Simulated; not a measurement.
Cell and atoms of amorphous Si$_{20}$Sn$_{5}$O$_{45}$:

```yaml
crystal:
  lattice:
    - [9.99623, -0.36303, -0.16388]
    - [-0.36303, 10.56055, 0.12293]
    - [-0.16388, 0.12293, 10.63096]
  atoms:
    - { symbol: Si, position: [0.63883, 0.70646, 0.82316] }
    - { symbol: Si, position: [0.24902, 0.24263, 0.28489] }
    - { symbol: Si, position: [0.24764, 0.54055, 0.93573] }
    - { symbol: Si, position: [0.66733, 0.44726, 0.95474] }
    - { symbol: Si, position: [0.38027, 0.82684, 0.91316] }
    - { symbol: Si, position: [0.06442, 0.64976, 0.51173] }
    - { symbol: Si, position: [0.89018, 0.26489, 0.49944] }
    - { symbol: Si, position: [0.49132, 0.85807, 0.42788] }
    - { symbol: Si, position: [0.02636, 0.44105, 0.30916] }
    - { symbol: Si, position: [0.51766, 0.61287, 0.56636] }
    - { symbol: Si, position: [0.68515, 0.06170, 0.57696] }
    - { symbol: Si, position: [0.25928, 0.46875, 0.65622] }
    - { symbol: Si, position: [0.44213, 0.43133, 0.14837] }
    - { symbol: Si, position: [0.60735, 0.62923, 0.30766] }
    - { symbol: Si, position: [0.79212, 0.03767, 0.01889] }
    - { symbol: Si, position: [0.08048, 0.15029, 0.04610] }
    - { symbol: Si, position: [0.17449, 0.18795, 0.55356] }
    - { symbol: Si, position: [0.85940, 0.91908, 0.76651] }
    - { symbol: Si, position: [0.98309, 0.43215, 0.02553] }
    - { symbol: Si, position: [0.16156, 0.00132, 0.79559] }
    - { symbol: Sn, position: [0.17832, 0.83179, 0.29700] }
    - { symbol: Sn, position: [0.52366, 0.18886, 0.84118] }
    - { symbol: Sn, position: [0.53145, 0.02488, 0.15103] }
    - { symbol: Sn, position: [0.82008, 0.82824, 0.26576] }
    - { symbol: Sn, position: [0.86605, 0.51982, 0.70343] }
    - { symbol: O, position: [0.79929, 0.96619, 0.63130] }
    - { symbol: O, position: [0.15747, 0.35940, 0.30510] }
    - { symbol: O, position: [0.90356, 0.35535, 0.37108] }
    - { symbol: O, position: [0.20147, 0.08731, 0.66957] }
    - { symbol: O, position: [0.82721, 0.42854, 0.98179] }
    - { symbol: O, position: [0.75789, 0.16676, 0.48040] }
    - { symbol: O, position: [0.66904, 0.13180, 0.01358] }
    - { symbol: O, position: [0.02230, 0.91391, 0.76604] }
    - { symbol: O, position: [0.21180, 0.32747, 0.61144] }
    - { symbol: O, position: [0.07464, 0.57216, 0.37877] }
    - { symbol: O, position: [0.88852, 0.34993, 0.62167] }
    - { symbol: O, position: [0.82692, 0.01793, 0.87358] }
    - { symbol: O, position: [0.36476, 0.90578, 0.34806] }
    - { symbol: O, position: [0.45220, 0.74754, 0.53272] }
    - { symbol: O, position: [0.28791, 0.47177, 0.80801] }
    - { symbol: O, position: [0.98812, 0.48368, 0.16708] }
    - { symbol: O, position: [0.29912, 0.68889, 0.93919] }
    - { symbol: O, position: [0.26085, 0.16903, 0.42364] }
    - { symbol: O, position: [0.91203, 0.64760, 0.55495] }
    - { symbol: O, position: [0.57583, 0.39845, 0.07573] }
    - { symbol: O, position: [0.60929, 0.12362, 0.68654] }
    - { symbol: O, position: [0.13652, 0.78853, 0.47942] }
    - { symbol: O, position: [0.61471, 0.62942, 0.69092] }
    - { symbol: O, position: [0.58382, 0.97509, 0.48355] }
    - { symbol: O, position: [0.08309, 0.53063, 0.94370] }
    - { symbol: O, position: [0.51932, 0.80071, 0.84053] }
    - { symbol: O, position: [0.72805, 0.91616, 0.10477] }
    - { symbol: O, position: [0.14294, 0.08610, 0.92355] }
    - { symbol: O, position: [0.31674, 0.46366, 0.05344] }
    - { symbol: O, position: [0.64593, 0.60041, 0.93603] }
    - { symbol: O, position: [0.14799, 0.57041, 0.62241] }
    - { symbol: O, position: [0.58492, 0.78634, 0.32452] }
    - { symbol: O, position: [0.62160, 0.36861, 0.83118] }
    - { symbol: O, position: [0.39898, 0.50402, 0.58614] }
    - { symbol: O, position: [0.04601, 0.29508, 0.01097] }
    - { symbol: O, position: [0.01807, 0.17417, 0.50787] }
    - { symbol: O, position: [0.47940, 0.55698, 0.23367] }
    - { symbol: O, position: [0.78628, 0.78220, 0.81067] }
    - { symbol: O, position: [0.41388, 0.90057, 0.04188] }
    - { symbol: O, position: [0.39406, 0.30550, 0.23514] }
    - { symbol: O, position: [0.60898, 0.57101, 0.45200] }
    - { symbol: O, position: [0.74799, 0.64079, 0.23811] }
    - { symbol: O, position: [0.28413, 0.90974, 0.82004] }
    - { symbol: O, position: [0.18408, 0.14815, 0.17176] }
    - { symbol: O, position: [0.93894, 0.07620, 0.08970] }
```

Methods: PBE, scalar-relativistic without spin-orbit coupling; r2SCAN, scalar-relativistic without spin-orbit coupling; HSE06, scalar-relativistic without spin-orbit coupling. Neutral PBE cell, which sets geometry, pressure and energy: sampling: a 2×2×2 Γ-centred mesh; Fermi-Dirac width 0.02 eV; no spin polarisation. Exact exchange is cut at the faces of this 10 Å cell, which leaves hybrid gaps a finite-size error.

The cell was made by melting and quenching with the CHGNet potential and then relaxed with DFT. O atoms were pushed apart during the dynamics, to hinder bonds among them. The hot cell started wider than the set density and was brought back towards it in steps. It is the lowest in DFT energy of 2 quenches. It is a model cell: composition and starting density were chosen by hand, and all elements were melted together. No dispersion term was used. The simulated quench is rapid and tends to freeze in more defects than a deposited or slowly cooled glass has. Values belong to this one cell and scatter from quench to quench. Volume and shape were free in the relaxation.

Give the pressure, the energy against reference phases and the spacing of the highest filled and lowest empty levels.


```json
{
  "Pressure on a 2×2×2 Γ-centred mesh": "0.04 GPa",
  "Largest force and stress component on that mesh (the relaxation ran on the zone centre alone)": "0.03 eV/Å and 0.1 GPa",
  "Energy relative to alpha cristobalite + litharge SnO (lowest mix at this level among the phases computed, not always the ambient ones)": "0.075 eV/atom",
  "Level gap on a 2×2×2 Γ-centred mesh (PBE)": "2.60 eV",
  "Level gap at the zone centre (PBE)": "2.63 eV",
  "Level gap at the zone centre (r2SCAN)": "2.90 eV",
  "Level gap at the zone centre (HSE06)": "3.62 eV"
}
```

At PBE and the zone centre, how localised are the states just below and above the Fermi level (participation number: the atoms over which a state spreads)?

The highest filled state is spread over 7.3 atoms' worth, largest on Sn25, with weights by element (charge in smoothed Voronoi cells) O 0.52, Sn 0.44, Si 0.04. The lowest empty state is spread over 4.3 atoms' worth, largest on Sn21, with weights by element (charge in smoothed Voronoi cells) Sn 0.66, O 0.32, Si 0.02.

Both states thus sit on a small part of the cell's 70 atoms, mostly on Sn and O.

Neighbours within Si-Si 2.60 Å, Si-Sn 2.75 Å, Si-O 1.90 Å, Sn-Sn 3.06 Å, Sn-O 2.46 Å, O-O 1.58 Å count as bonded. Two cations that share two anions don't count as bonded, nor two that share one unless they lie closer than Si-Si 2.38 Å, Si-Sn 2.68 Å, Sn-Sn 2.97 Å.
